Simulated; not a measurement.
Base system: Ag in the fcc (Cu type) structure (space group Fm-3m, No. 225; a = 4.0538 Å; relaxed with 0.1 eV smearing). Axes: x, y, z lie along the cube axes.

All numbers come from an electronic-structure code, PBEsol, PAW, cutoff 420 eV, spin-orbit coupling left out.

Strains are applied to the cell and any free atomic positions relax.

One change was made to it. Results:

The shortest interatomic distance decreases by 0.0327 Å (2.866 Å → 2.834 Å); the energy grows by 1.5 meV/atom; the pressure (mean of the normal stresses, compression positive) hardly moves (0.0 GPa against 0.1 GPa).

Task: Which change produced these results?
A. tensor shear ε_xy = +1.14 %
B. tensor shear ε_xy = +0.86 %
C. tensor shear ε_xy = +1.43 %

Result: A, tensor shear ε_xy = +1.14 %. For comparison, the shortest interatomic distance in the other runs: tensor shear ε_xy = +1.43 % gives 2.825 Å; tensor shear ε_xy = +0.86 % gives 2.842 Å.

Whether these cells are dynamically stable was not tested.
